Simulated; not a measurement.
Base system: BaTiO3 (space group P4mm, No. 99; a = 3.973 Å, c = 4.112 Å). Axes: x, y, z lie along a, b, c of the conventional cell.

Method: DFT with r2SCAN, PAW potentials and a 500 eV plane-wave cutoff, without spin-orbit coupling, earlier PAW set.

Base values:

| Property | Value |
|---|---|
| Band gap | 2.23 eV |
| Pressure | 0.00 GPa |
| Smallest direct gap | 2.70 eV |

Modification: the symmetric strain tensor [0.0012 0.0077 -0.0037; 0.0077 -0.0020 -0.0073; -0.0037 -0.0073 0.0056], atoms relaxed at fixed cell.

### Question
Estimate the effect on the energy relative to the base, band gap, pressure and smallest direct gap.

### Answer
The energy grows by 1.1 meV/atom; the band gap increases by 0.313 eV to 2.55 eV; the pressure (mean of the normal stresses, compression positive) goes from zero to 0.48 GPa; the smallest direct gap goes up by 0.35 eV to 3.05 eV.

The base keeps the tetragonal symmetry, although BaTiO3 is rhombohedral at low temperature. The strain breaks that symmetry, and Ti also moves off the c axis against the oxygens, so the changes include a rotation of the polar distortion and are not a purely elastic response. The final runs are not spin-polarised.
